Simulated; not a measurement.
**Worked energetics: Si(100)-2x1:H with one OH**

Si(100)-2x1:H with one OH, 5 layers, surface cell 7.7 x 15.3 Å, 2x1x1 k points. The numbers are results of PBE-D3(BJ) (plane waves to 420 eV, PAW), not measurements. The slab states were run without spin polarisation. No Hubbard U. Static barriers from climbing-image NEB or a saddle search; ends from one prepared geometry each; cell and mesh not converged. A partial Hessian shows a single imaginary mode at the top, within the atoms moved.

The reaction: H2O attacks the fragment of TiCl4 (twice exchanged) and HCl forms, starting from the surface left by an earlier step (the surface fragment of TiCl4 exchanges a second ligand with a neighbouring Si-H group), after HCl has left.

The adsorption energy of H2O at the start, against the free H2O and the surface before it arrives, is -0.46 eV.

Total energies of the cell in eV (only differences have meaning):

```tsv
state	energy (eV)
start	-31618.656
top of the barrier	-31617.948
end	-31618.233
```

Task: Work out the barrier, the reaction energy, the back barrier, whether reaction or desorption wins, the rate at 523 K and the temperature at which it reaches one per second, for an assumed prefactor of 1e13 per second.

Result: Barrier = -31617.948 - (-31618.656) = 0.71 eV. Reaction energy = -31618.233 - (-31618.656) = +0.42 eV. Back barrier = -31617.948 - (-31618.233) = 0.28 eV.
Against the free H2O and the slab the top lies at adsorption energy + barrier = -0.46 + 0.71 = +0.25 eV, above the separated reactants, so on energy alone an adsorbed molecule leaves more readily than it reacts.
With equal prefactors, reaction over desorption at 523 K = exp((0.46 - 0.71) / 0.0451) = about 10^-2.4; desorption usually has the larger prefactor, which lowers this ratio.
With an assumed prefactor of 1e13 per second, the rate at 523 K (kT = 0.0451 eV) is 1e13 x exp(-0.71 / 0.0451) = about 10^6.2 per second, and it reaches one per second at T = 0.71 / (8.617e-5 x ln 1e13) = about 280 K. This rate is for a molecule that stays adsorbed; most leave first. A hydrogen atom moves in this step, so zero-point energy and tunnelling, left out here, usually make it faster, above all at low temperature.
